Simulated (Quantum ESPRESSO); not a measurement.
Checking a run of Quantum ESPRESSO on a (101) slab of ZnS (cut from a parent of space group no. 186; 12 atoms in the cell). The aim is a self-consistent single point with DFT, LDA (PZ), plane waves, GBRV 1.5 ultrasoft (LDA) pseudopotentials.

Cell that was meant: a = 3.8477 Å, b = 7.3877 Å, c = 24.2568 Å, α = 90.00°, β = 90.00°, γ = 74.91°.

Part of the input:

```fortran
&system
 ibrav = 0
 celldm(1) = 7.271031180
 nat = 11
 ntyp = 2
 ecutwfc = 50
 ecutrho = 250
```

Log, with long lists cut:

```
     G-vector sticks info
     --------------------
     sticks:   dense  smooth     PW     G-vecs:    dense   smooth      PW
   [... lines left out ...]
        k(    8) = (  -0.2500000  -0.0674292   0.0000000), wk =   0.2500000
        k(    9) = (  -0.2500000  -0.3371462   0.0000000), wk =   0.2500000
        k(   10) = (   0.5000000   0.1348585   0.0000000), wk =   0.1250000

     Dense  grid:   299959 G-vectors     FFT dimensions: (  40,  72, 240)

     Smooth grid:   214563 G-vectors     FFT dimensions: (  36,  64, 216)

     Initial potential from superposition of free atoms

     starting charge     149.9992, renormalised to     150.0000

     negative rho (up, down):  1.862E-04 0.000E+00
     Self-consistent Calculation

     iteration #  1     ecut=    50.00 Ry     beta= 0.40

---- Real-time Memory Report at c_bands before calling an iterative solver
          1002 MiB given to the printing process from OS
           633 MiB allocation reported by mallinfo(arena+hblkhd)
------------------

     Threshold (ethr) on eigenvalues was too large:
     Diagonalizing with lowered threshold

---- Real-time Memory Report at c_bands before calling an iterative solver
          1491 MiB given to the printing process from OS
   [... lines left out ...]
           718 MiB allocation reported by mallinfo(arena+hblkhd)
------------------

     negative rho (up, down):  9.087E-04 0.000E+00

     total energy              =   -2887.98363516 Ry
     estimated scf accuracy    <          3.1E-10 Ry

     iteration # 20     ecut=    50.00 Ry     beta= 0.40

---- Real-time Memory Report at c_bands before calling an iterative solver
          1570 MiB given to the printing process from OS
           718 MiB allocation reported by mallinfo(arena+hblkhd)
------------------

     negative rho (up, down):  9.088E-04 0.000E+00
     End of self-consistent calculation

     the Fermi energy is    -0.7495 ev

!    total energy              =   -2887.98363516 Ry
     estimated scf accuracy    <          2.8E-11 Ry
     smearing contrib. (-TS)   =      -0.00018080 Ry
     internal energy E=F+TS    =   -2887.98345436 Ry

     convergence has been achieved in  20 iterations

     negative rho (up, down):  9.088E-04 0.000E+00

     Forces acting on atoms (cartesian axes, Ry/au):

     atom    1 type  1   force =    -0.00000016   -0.00503877    0.08863692
     atom    2 type  1   force =    -0.00000006   -0.00642540   -0.03974820
     atom    3 type  1   force =    -0.00000091    0.00076640   -0.01947452
     atom    4 type  1   force =     0.00000147   -0.01300322   -0.02673296
   [... lines left out ...]
     Total force =     0.120274     Total SCF correction =     0.000038
   [... lines left out ...]

     negative rho (up, down):  9.088E-04 0.000E+00
          total   stress  (Ry/bohr**3)                   (kbar)     P=      -19.98
  -0.00016393   0.00000000   0.00000000          -24.12        0.00        0.00
   0.00000000  -0.00011757  -0.00000213            0.00      -17.30       -0.31
   0.00000000  -0.00000213  -0.00012603            0.00       -0.31      -18.54

   JOB DONE.
```

Is anything amiss in this input, and did it matter?

The run is not sound. The fault is an atom count that does not match the list of atoms. The program trusts the stated count: too many runs off the end of the list, too few drops the atoms left over, here the last S, with only a warning that its line was ignored, so that Zn6S5 was computed in place of Zn6S6. To fix it, make the count match the list. The run converged in 20 iterations without an error; against the sound input the largest force goes from 2.194 to 2.283 eV/Å. The full log also holds: “Warning: card S     0.600581500    0.386890000    0.595074000 ignored” and “c_bands:  1 eigenvalues not converged”.

The sound input it was made from differs as follows (other fixes are possible):
```diff
- nat = 11
+ nat = 12
```

With that input, the run converged in 19 iterations: free energy E − TS -39623.8838 eV; Fermi level (on the code's own zero) -0.65 eV; pressure averaged over the cell with its vacuum -2.39 GPa; largest force (vector length) 2.194 eV/Å (DFT, LDA (PZ), plane waves, GBRV 1.5 ultrasoft (LDA) pseudopotentials).

On the sound input: the starting cell comes from a database of computed structures (which also holds hypothetical and non-ambient phases and stackings), without a prior relaxation at this level. The slab is cut from that crystal, and its faces are unrelaxed. Its lattice was rescaled in the plane by a random factor within 2.5 % of one. Spin polarisation is off, though cut faces can carry moments; the slab shows no gap. The two faces of this cut differ, and no dipole correction was used. Forces in this geometry exceed 1 eV/Å. Without a gap this mesh is coarse (it stands for a supercell whose shortest in-plane vector is 15 Å).
